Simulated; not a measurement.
Base system: Li$_{2}$O$_{2}$ (space group P6_3/mmc, No. 194; a = 3.123 Å, c = 7.565 Å; with O–O pairs, as in a peroxide).

The change: cell and atoms relaxed at a pressure of 10 GPa.

Levels (PAW): PBEsol (420 eV, without spin-orbit coupling); r2SCAN (500 eV, no SOC).

The geometry is relaxed with PBEsol.

| Item | Result |
|---|---|
| PBEsol pressure | 9.98 GPa |
| PBEsol smallest direct gap | 2.36 eV |
| PBEsol gap character | indirect, Γ–M (27 % along) → Γ |
| PBEsol lowest conduction level above the VBM at special points | Γ 2.34 eV; M 3.19 eV; L 3.44 eV; H 3.52 eV |

With r2SCAN at the same geometry, the pressure goes up by 0.25 GPa to 10.23 GPa; the smallest direct gap increases by 0.71 eV (2.36 eV → 3.07 eV); the gap character is still indirect, Γ–M (27 % along) → Γ; the lowest conduction level above the VBM at special points becomes Γ 3.06 eV; M 3.93 eV; L 4.22 eV; H 4.30 eV (PBEsol: Γ 2.34 eV; M 3.19 eV; L 3.44 eV; H 3.52 eV).

Single points use the geometry relaxed with PBEsol. Their cutoffs differ, which shifts pressures a little. Load acts through the strain it causes; cell and atoms are relaxed under it. No phonon test of stability was made. No other phases were tried under pressure.
